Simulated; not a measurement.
What 1 layer does to Na

The reference is Na in the bcc (W type) structure (space group Im-3m, No. 229; a = 4.222 Å). Axes: x, y, z lie along the cube axes.

It is then changed as follows: a free-standing slab of 1 layer (1 atom, 1 a layer) is cut normal to [110], with 15 Å of vacuum and the in-plane cell held at bulk; forces were under the threshold from the start, so the atoms kept their bulk positions.

The values are results of DFT with r2SCAN, PAW potentials and a 500 eV plane-wave cutoff, no spin-orbit coupling, earlier PAW set, not measurements. Settings: 14×14×1 k-points, 0.05 eV Fermi–Dirac smearing, for the changed cell.

```yaml
shortest_interatomic_distance: 3.657 Å (base 3.657 Å)
band_gap: zero (base zero)
```

Cost of the whole job for the changed cell (relaxation, final SCF and bands): very roughly 27 core-seconds.

Whether these cells are dynamically stable was not tested.
